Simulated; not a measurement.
```
CELL_PARAMETERS angstrom
      4.20811     0.00000     0.00000
     -2.10405     3.64433     0.00000
      0.00000     0.00000    51.74152
ATOMIC_POSITIONS crystal
  In 0.00000 0.00000 0.00007
  P  0.00000 0.00000 0.05007
  In 0.66667 0.33333 0.06670
  P  0.66667 0.33333 0.11655
  In 0.33333 0.66667 0.13329
  P  0.33333 0.66667 0.18329
  In 0.66667 0.33333 0.20001
  P  0.66667 0.33333 0.24998
  In 0.33333 0.66667 0.26670
  P  0.33333 0.66667 0.31668
  In 0.66667 0.33333 0.33340
  P  0.66667 0.33333 0.38340
  In 0.33333 0.66667 0.40003
  P  0.33333 0.66667 0.44988
  In 0.00000 0.00000 0.46662
  P  0.00000 0.00000 0.51662
  In 0.33333 0.66667 0.53334
  P  0.33333 0.66667 0.58332
  In 0.00000 0.00000 0.60003
  P  0.00000 0.00000 0.65001
  In 0.33333 0.66667 0.66674
  P  0.33333 0.66667 0.71673
  In 0.00000 0.00000 0.73337
  P  0.00000 0.00000 0.78321
  In 0.66667 0.33333 0.79996
  P  0.66667 0.33333 0.84995
  In 0.00000 0.00000 0.86667
  P  0.00000 0.00000 0.91665
  In 0.66667 0.33333 0.93337
  P  0.66667 0.33333 0.98335
```

Method: PBE (plane waves to 420 eV, PAW). No spin–orbit coupling; PBE gaps are too small against experiment. Its k-point mesh 9×9×1, Fermi–Dirac width 0.01 eV.

Q: Which polytype is this, and how does it compare with the cubic form?

A: InP 15R (hchhh), stacking ACBCBCBABABACAC, hexagonality 80 %, space group R3m (a stacking that need not occur in nature); +4.4 meV/atom against 3C, layer spacing over a = 0.8197 (ideal 0.8165).
